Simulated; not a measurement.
Start from Gd2O3 (space group P-3m1, No. 164; a = 3.702 Å, c = 5.835 Å; ferromagnetic; a cell from a computed database, its experimental status unchecked).

Method: PBEsol/PAW, scalar-relativistic without spin-orbit coupling, earlier PAW set.

Base values:

| Property | Value |
|---|---|
| Gap character | direct at Γ |
| Volume per atom | 13.85 Å³ |

Perturbation: cell and atoms relaxed at a pressure of 4.5 GPa.

**Question.** How does this affect the gap character?

**Answer.** The gap character stays direct at Γ.

**Question.** Predict the new volume per atom.

**Answer.** The volume per atom shrinks by 0.41 Å³ (13.85 Å³ → 13.44 Å³).

**Question.** What does the calculation give for the mean gap deformation potential ΔEg/Δln V after the change?

**Answer.** The mean gap deformation potential ΔEg/Δln V comes out as -2.0 eV.

The magnetic state is the one reached from the starting moments; the real material's order can differ, and small cells can't hold many antiferromagnetic ones. The state of the 4f shell was not checked for lower solutions. Load acts through the strain it causes; cell and atoms are relaxed under it. No phonon test of stability was made. A gap here joins edges of opposite spin (a spin-flip gap).
